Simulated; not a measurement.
Consider the surface energy of the Os(0001) slab, the mean of its two faces. Reaction: 16 Os (hcp) → cell A.

Cell A: a slab of Os (hcp, P6₃/mmc) cut along (0001), 16 atoms, hexagonal cell of 2.75 Å (6.6 Å²), symmetry P-3m1, 32.5 Å thick under 16 Å of vacuum, in-plane vectors held at the crystal's; planes from bottom to top: Os × 16; all atoms within 0.5 Å of the crystal's sites, so no reconstruction; spin state with PBE: run without spin, k-point mesh 19×19×1.
```xyz
16
Lattice="2.7546 0.0000 0.0000 1.3773 2.3856 0.0000 0.0000 0.0000 48.6761" Properties=species:S:1:pos:R:3 pbc="T T T"
Os     2.7546     1.5904     8.1078
Os     0.0000     0.0000    10.2003
Os     2.7546     1.5904    12.3745
Os     0.0000     0.0000    14.5668
Os     2.7546     1.5904    16.7330
Os     0.0000     0.0000    18.9017
Os     2.7546     1.5904    21.0797
Os     0.0000     0.0000    23.2526
Os     2.7546     1.5904    25.4235
Os     0.0000     0.0000    27.5964
Os     2.7546     1.5904    29.7744
Os     0.0000     0.0000    31.9431
Os     2.7546     1.5904    34.1092
Os     0.0000     0.0000    36.3016
Os     2.7546     1.5904    38.4758
Os     0.0000     0.0000    40.5683
```

Reference: Os (hcp, P6₃/mmc), 2 atoms in the cell, a perfect crystal on lattice vectors that match the other cells'; spin state with PBE: run without spin, k-point mesh 19×19×11 on the run's own vectors.

Plane-wave PAW calculations with the program, its default PAW set, cutoff 500 eV. The structures are at rest with PBE, within the held lattices; other levels are single points on them. Neutral cells; Fermi-Dirac smearing of at most 0.10 eV in the solids, energies taken to zero width. The lattices are those relaxed with PBE, so at other levels the solids can be strained. A dispersion term (D3(BJ), or D4 for r2SCAN) was computed beside these levels and is taken off wherever the name lacks it. No zero-point or thermal terms. Cells are local rest points, mostly with their start's symmetry. The runs are scalar-relativistic, without spin-orbit coupling. Values are for these cell sizes.

Problem. Give the value at the level r2SCAN.

Solution. 3.24 J/m², for 16 Os (hcp) → cell A.
